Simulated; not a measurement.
Results of PBE-D4 (PAW) for theta Al2O3 (model structure).

Numerical settings: plane-wave cutoff 500 eV, 12×12×6 k mesh (along the axes of the cell as run), gaussian smearing 0.02 eV, scalar-relativistic PAW data made under PBE.

Cell (relaxed at this level):

```
Al2O3
1.0
    1.46100     5.91209     0.01361
    1.46100    -5.91209    -0.01361
    0.00000    -1.35589    -5.47592
Al O
4 6
Direct
  0.90925   0.09075   0.20386
  0.09075   0.90925   0.79614
  0.34188   0.65812   0.68326
  0.65812   0.34188   0.31674
  0.83804   0.16196   0.89098
  0.16196   0.83804   0.10902
  0.82687   0.17313   0.43396
  0.17313   0.82687   0.56604
  0.50493   0.49507   0.74344
  0.49507   0.50493   0.25656
```

Task: Estimate the band gap that the calculation returns.

Result: 
- band gap = 4.64 eV (on the SCF k mesh)

Note: the relaxation could raise the start's symmetry but not lower it, so the cell can be a saddle point.

A model structure was made by putting elements into a prototype or built by hand; it is no filed structure, need not be a known phase, and can be a saddle point held by its symmetry.
